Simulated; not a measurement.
InP under load (space group R3m), PBEsol with spin-orbit coupling, rigid bands run with an electronic-structure code. Condition of this run: uniaxial stress along [111] of 1 GPa (compression positive) (the target of the relaxation). Band gap 0.53 eV, N_c = 3.11e17 cm⁻³ and N_v = 1.10e19 cm⁻³ at 300 K, conductivity masses of 0.0584 mₑ (electrons) and 0.423 mₑ (holes), averaged over directions; under this stress holes are much lighter along [111] than across it. Take k_BT = 0.02585 eV.

### Question
Find the intrinsic carrier density and the intrinsic Fermi level.

### Answer
n_i = √(N_c N_v) exp(−E_g/2k_BT) = 1.85e18 × exp(−10.25) = 6.5e13 cm⁻³. The level lies (k_BT/2) ln(N_v/N_c) = 46 meV from mid-gap (positive towards the conduction band). Each 0.1 eV added to the gap lowers n_i by a factor of 6.9.

### Question
What thermal injection velocity √(2k_BT/πm) limits a ballistic channel?

### Answer
2.23e7 cm/s for electrons and 8.27e6 cm/s for holes, a ratio of √(m_h/m_e) = 2.69, for dilute carriers and the direction-averaged masses. The holes' value depends strongly on the channel's direction.

### Question
A film of it is 8 nm thick. Estimate the confinement energies in an infinite well.

### Answer
ħ²π²/(2m t²) = 0.376 eV·nm²/(m/mₑ × t²) gives 101 meV for electrons and 13.9 meV for holes, so the gap would widen to about 0.64 eV. Finite barriers and nonparabolic bands lower this, and with several valleys or bands the heaviest mass along the normal sets the lowest level, not this average.

Rigid bands with the computed gap, which PBEsol puts far too low for InP, so the real intrinsic density is smaller by orders of magnitude; masses take one relaxation time for all states.
